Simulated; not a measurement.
## Several settings converged on Ni3Sn4 (C2/m, 7 atoms in the cell)

```
Ni3Sn4
1.0
    6.13560    -2.03742     0.00000
    6.13560     2.03742     0.00000
   -1.35422     0.00000     5.04326
Ni Sn
3 4
Direct
  0.00000   0.00000   0.00000
  0.78416   0.78416   0.66356
  0.21584   0.21584   0.33644
  0.57265   0.57265   0.31357
  0.42735   0.42735   0.68643
  0.82788   0.82788   0.18744
  0.17212   0.17212   0.81256
```

Base method: LDA (PW92), default PAW files made with PBE (plane waves).

Base settings: basis.ecutwfc = 420 eV; kpoints.mp_grid.grid = 5 5 3; hamiltonian.xc = lda; hamiltonian.pseudopotentials = {kind: paw} (the program's default PAW files); scf.occupations.method = gaussian; scf.occupations.width = 0.1 eV.

Core times come from one kind of shared machine, to one figure; runs under 30 s give none.

**Zone-centre phonons against the cutoff**

In this ladder: phonons.method = dfpt.

The mesh stays at the base's, so the ladder's end is converged at best in this setting alone.

Frequencies are those of the unrelaxed cell, without the LO-TO term of polar crystals.

Only quantities that move along the ladder and can be compared are tabulated.

| basis.ecutwfc | highest zone-centre frequency (cm⁻¹) | lowest optical frequency (cm⁻¹) | core time / last (rough) |
|---|---|---|---|
| 210 eV | 210.1 | -74.0 | 0.4 |
| 250 eV | 212.3 | 76.9 | 0.4 |
| 295 eV | 217.1 | 90.0 | 0.7 |
| 355 eV | 220.8 | 90.4 | 0.8 |
| 420 eV | 220.1 | 90.4 | 1 |
| 505 eV | 219.9 | 90.5 | 1 |

Coarsest basis.ecutwfc that holds the lowest optical frequency within 5 cm⁻¹ of the last step, with all finer ones: 295 eV; the step before is off by 14 cm⁻¹.

Coarsest basis.ecutwfc that holds the highest zone-centre frequency within 5 cm⁻¹ of the last step, with all finer ones: 295 eV; the step before is off by 7.7 cm⁻¹.

**The force threshold of a relaxation**

On Ni₃Sn₄ (Cm, 7 atoms in the cell): one atom moved by 0.15 angstrom.

In this ladder: relax = atoms.

The mesh stays at the base's, so the ladder's end is converged at best in this setting alone.

Only quantities that move along the ladder and can be compared are tabulated.

| relax.f_tol | free energy less the last step's (meV/atom) | largest force left (eV/Å) | relaxation steps | core time / last (rough) |
|---|---|---|---|---|
| 0.2 eV/Å | 0.27 | 0.1063 | 3 | 0.6 |
| 0.05 eV/Å | 0.01 | 0.0152 | 4 | 0.6 |
| 0.02 eV/Å | 0.01 | 0.0153 | 5 | 0.6 |
| 0.001 eV/Å | 0.00 | 0.0005 | 7 | 1 |

Coarsest relax.f_tol that holds the free energy within 0.1 meV/atom of the last step, with all finer ones: 0.05 eV/Å; the step before is off by 0.27 meV/atom.

On the base run: the starting cell comes from a database of computed structures (which also holds hypothetical and non-ambient phases and stackings), without a prior relaxation at this level. Its lattice was rescaled by up to half a per cent. Spin polarisation is off. In the base run, with a pressure of about -7 GPa the cell is away from its equilibrium volume at this level. Without a gap this mesh is coarse (it stands for a supercell whose shortest vector is 16 Å).

Keys are those of the program.
